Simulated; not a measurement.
We look at the formation energy of the neutral V_N in BN (wurtzite, P6₃mc). Reaction: 64 BN (wurtzite) → cell A + 1/2 N2 (gas).

Cell A: a supercell of 128 sites of BN (wurtzite, P6₃mc) with one empty N site amid 4 B; an odd number of electrons; spin state with PBE: net moment 1.0 μB a cell, k-point mesh 3×3×3.
```
CELL_PARAMETERS angstrom
     10.21833     0.00000     0.00000
     -5.10916     8.84933     0.00000
      0.00000     0.00000     8.44905
ATOMIC_POSITIONS crystal
  B  0.16667 0.08333 0.51201
  B  0.08443 0.16557 0.24433
  N  0.08325 0.16675 0.06103
  B  0.16667 0.08333 0.99820
  B  0.08285 0.16715 0.75123
  N  0.16667 0.08333 0.81325
  N  0.08306 0.16694 0.56548
  B  0.16637 0.33158 0.50029
  B  0.08304 0.41570 0.24958
  N  0.16704 0.32969 0.31246
  N  0.08336 0.41659 0.06277
  B  0.16704 0.33386 0.99942
  B  0.08346 0.41673 0.74972
  N  0.16690 0.33389 0.81305
  N  0.08351 0.41654 0.56226
  B  0.16672 0.58336 0.49999
  B  0.08304 0.66734 0.24958
  N  0.16678 0.58339 0.31263
  N  0.08336 0.66676 0.06277
  B  0.16676 0.58338 0.99996
  B  0.08346 0.66674 0.74972
  N  0.16664 0.58332 0.81260
  N  0.08351 0.66697 0.56226
  B  0.16637 0.83479 0.50029
  B  0.08443 0.91885 0.24433
  N  0.16704 0.83735 0.31246
  N  0.08325 0.91651 0.06103
  B  0.16704 0.83317 0.99942
  B  0.08285 0.91570 0.75123
  N  0.16690 0.83302 0.81305
  N  0.08306 0.91613 0.56548
  B  0.41521 0.08363 0.50029
  B  0.33115 0.16557 0.24433
  N  0.41265 0.08296 0.31246
  N  0.33349 0.16675 0.06103
  B  0.41683 0.08296 0.99942
  B  0.33430 0.16715 0.75123
  N  0.41698 0.08310 0.81305
  N  0.33387 0.16694 0.56548
  B  0.41521 0.33158 0.50029
  B  0.33284 0.41568 0.24988
  N  0.41265 0.32969 0.31246
  N  0.33338 0.41675 0.06261
  B  0.41683 0.33386 0.99942
  B  0.33338 0.41676 0.74986
  N  0.41698 0.33389 0.81305
  N  0.33318 0.41636 0.56272
  B  0.41651 0.58303 0.50001
  B  0.33338 0.66669 0.24999
  N  0.41644 0.58288 0.31270
  N  0.33336 0.66668 0.06265
  B  0.41670 0.58340 0.99989
  B  0.33336 0.66668 0.74988
  N  0.41671 0.58342 0.81260
  N  0.33333 0.66667 0.56262
  B  0.41651 0.83349 0.50001
  B  0.33284 0.91716 0.24988
  N  0.41644 0.83356 0.31270
  N  0.33338 0.91662 0.06261
  B  0.41670 0.83330 0.99989
  B  0.33338 0.91662 0.74986
  N  0.41671 0.83329 0.81260
  N  0.33318 0.91682 0.56272
  B  0.66664 0.08328 0.49999
  B  0.58266 0.16696 0.24958
  N  0.66661 0.08322 0.31263
  N  0.58324 0.16664 0.06277
  B  0.66662 0.08324 0.99996
  B  0.58326 0.16654 0.74972
  N  0.66668 0.08336 0.81260
  N  0.58303 0.16649 0.56226
  B  0.66635 0.33317 0.50005
  B  0.58266 0.41570 0.24958
  N  0.66621 0.33311 0.31249
  N  0.58324 0.41659 0.06277
  B  0.66657 0.33329 0.99971
  B  0.58326 0.41673 0.74972
  N  0.66662 0.33331 0.81249
  N  0.58303 0.41654 0.56226
  B  0.66664 0.58336 0.49999
  B  0.58331 0.66669 0.24999
  N  0.66661 0.58339 0.31263
  N  0.58332 0.66668 0.06265
  B  0.66662 0.58338 0.99996
  B  0.58332 0.66668 0.74988
  N  0.66668 0.58332 0.81260
  N  0.58333 0.66667 0.56262
  B  0.66697 0.83349 0.50001
  B  0.58331 0.91662 0.24999
  N  0.66712 0.83356 0.31270
  N  0.58332 0.91664 0.06265
  B  0.66660 0.83330 0.99989
  B  0.58332 0.91664 0.74988
  N  0.66658 0.83329 0.81260
  N  0.58333 0.91667 0.56262
  B  0.91842 0.08363 0.50029
  B  0.83430 0.16696 0.24958
  N  0.92031 0.08296 0.31246
  N  0.83341 0.16664 0.06277
  B  0.91614 0.08296 0.99942
  B  0.83327 0.16654 0.74972
  N  0.91611 0.08310 0.81305
  N  0.83346 0.16649 0.56226
  B  0.91683 0.33317 0.50005
  B  0.83333 0.41667 0.24964
  N  0.91689 0.33311 0.31249
  N  0.83333 0.41667 0.06252
  B  0.91671 0.33329 0.99971
  B  0.83333 0.41667 0.74975
  N  0.91669 0.33331 0.81249
  N  0.83333 0.41667 0.56240
  B  0.91683 0.58365 0.50005
  B  0.83430 0.66734 0.24958
  N  0.91689 0.58379 0.31249
  N  0.83341 0.66676 0.06277
  B  0.91671 0.58343 0.99971
  B  0.83327 0.66674 0.74972
  N  0.91669 0.58338 0.81249
  N  0.83346 0.66697 0.56226
  B  0.91842 0.83479 0.50029
  B  0.83432 0.91716 0.24988
  N  0.92031 0.83735 0.31246
  N  0.83325 0.91662 0.06261
  B  0.91614 0.83317 0.99942
  B  0.83324 0.91662 0.74986
  N  0.91611 0.83302 0.81305
  N  0.83364 0.91682 0.56272
```

Reference: BN (wurtzite, P6₃mc), 128 atoms in the cell, the relaxed perfect crystal repeated, atoms not moved again, k-point mesh 3×3×3 on the run's own vectors.

Reference: an isolated N2 molecule (singlet) in a box of 11 × 11 × 13 Å.

Computed with an electronic-structure code (plane waves, PAW), the program's default PAW set, cutoff 420 eV. The structures are at rest with PBE, within the held lattices; other levels are single points on them. HSE06 runs on coarser k-point meshes, mended by the PBE difference between the two meshes. Neutral cells; Fermi-Dirac smearing of at most 0.05 eV in the solids, energies taken to zero width. The lattices are those relaxed with PBE, so at other levels the solids can be strained, which adds to the spread. Larger cells are relaxed from a start prepared with the learned potential CHGNet, on a coarser mesh till forces fall under 0.03 eV/Å, which some starts already meet. A dispersion term (D3(BJ), or D4 for r2SCAN) was computed beside these levels and is taken off wherever the name lacks it. Nuclei at rest; no vibrational terms. No structure search was made; lower ones may exist. Spin states are those reached from the starting moments, not proven ground states. No correction for cell size. Mesh and cell size may move defect energies by 0.1 eV or more. The value holds for the reservoirs listed; other chemical potentials shift it. Cell A has symmetry P3m1 within 0.02 Å and got no random move, so less symmetric positions, which may lie lower, weren't tried.

Problem. Give the value at the level HSE06.

Solution. 8.31 eV, for 64 BN (wurtzite) → cell A + 1/2 N2 (gas).

Problem. What do the other levels give, and how wide is the spread?

Solution. 
| Functional | value (eV) | less HSE06 |
|---|---|---|
| PBE | 7.70 | -0.61 |

The levels shown span 0.61 eV, from PBE (7.70) to HSE06 (8.31).

The program is an electronic-structure code.
